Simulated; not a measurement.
Start of a relaxation of Al0.375Ga0.625N (wurtzite type, (0001) cell of 16 atoms) strained to AlN (held in plane at the lattice of AlN; the alloy is one fixed pattern in a 16-atom cell, repeated, and so ordered):

```
CELL_PARAMETERS angstrom
      6.26040     0.00000     0.00000
     -3.13020     5.42167     0.00000
      0.00000     0.00000     5.21962
ATOMIC_POSITIONS crystal
  Ga 0.16667 0.33333 0.00000
  Al 0.16667 0.83333 0.00000
  Al 0.66667 0.33333 0.00000
  Ga 0.66667 0.83333 0.00000
  N  0.16667 0.33333 0.37600
  N  0.16667 0.83333 0.37600
  N  0.66667 0.33333 0.37600
  N  0.66667 0.83333 0.37600
  Ga 0.33333 0.16667 0.50000
  Ga 0.33333 0.66667 0.50000
  Al 0.83333 0.16667 0.50000
  Ga 0.83333 0.66667 0.50000
  N  0.33333 0.16667 0.87600
  N  0.33333 0.66667 0.87600
  N  0.83333 0.16667 0.87600
  N  0.83333 0.66667 0.87600
```

The numbers are results of PBE (plane waves to 420 eV, PAW), not measurements. Spin–orbit coupling is left out. Its k-point mesh 6×6×6, Fermi–Dirac width 0.01 eV.

Held fixed: cell quantities a, b, angles; free forces relaxed under 0.015 eV/Å.

Q: What does it relax into, and how much energy is released?

A: The energy falls by 0.247 eV, and the end has space group Cm, which the start had and the run cannot lower.

```
CELL_PARAMETERS angstrom
      6.26040     0.00000     0.00000
     -3.13020     5.42167     0.00000
      0.00000     0.00000     5.20863
ATOMIC_POSITIONS crystal
  Ga 0.16488 0.33219 0.00149
  Al 0.16625 0.83375 0.00029
  Al 0.66725 0.33275 0.00004
  Ga 0.66781 0.83512 0.00149
  N  0.15928 0.32910 0.37971
  N  0.16644 0.83356 0.36480
  N  0.67053 0.32947 0.36693
  N  0.67090 0.84072 0.37971
  Ga 0.33474 0.16615 0.50164
  Ga 0.33270 0.66730 0.50178
  Al 0.83239 0.16761 0.50075
  Ga 0.83385 0.66526 0.50164
  N  0.33735 0.16324 0.88123
  N  0.32963 0.67037 0.87886
  N  0.82924 0.17076 0.86641
  N  0.83676 0.66265 0.88123
```
